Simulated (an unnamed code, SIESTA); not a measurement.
# One structure in several programs: Zr₂HC (P3m1, 4 atoms in the cell)

Self-consistent single point.

```
Zr2HC
1.0
    3.34191     0.00000     0.00000
   -1.67095     2.89418     0.00000
    0.00000     0.00000     5.46510
Zr H C
2 1 1
Cartesian
  0.00000   0.00000   4.18501
  0.00000   1.92945   1.28282
  0.00000   0.00000   2.11871
  1.67096   0.96473   5.44226
```

Shared settings, as the unnamed code writes them: kpoints.mp_grid.grid = 13 13 7; magnetization.spin_orbit = true; scf.occupations.method = fermi_dirac; scf.occupations.width = 0.0073 Ry. Potentials and cutoffs stand in the table.

```tsv
code	model	pressure (GPa)	largest force (eV/Å)	cutoff
SIESTA	GGA PBEsol with spin-orbit coupling, numerical atomic orbitals DZP, PseudoDojo PBEsol fully relativistic norm-conserving potentials (rewritten from UPF to PSML)	–	0.093	grid 300 Ry
unnamed code	PBEsol with spin-orbit coupling, PAW files made with PBE	-3.97	0.257	30.9 Ry
```

Size of the force on each atom (eV/Å): Sizes of forces hide their directions.

```csv
code,Zr1,Zr2,H3,C4
SIESTA,0.093,0.067,0.039,0.063
unnamed code,0.256,0.257,0.032,0.032
```

A dash marks a value that a program does not give, or that is left out as unsure.

The spread over the programs that give each value: largest force within 0.164 eV/Å.

SIESTA uses small atom-centred bases, whose incompleteness enters pressures, forces and empty levels differently from a plane-wave cutoff.

The starting cell comes from a database of computed structures (which also holds hypothetical and non-ambient phases and stackings), without a prior relaxation at this level.

Keys are those of the unnamed code.
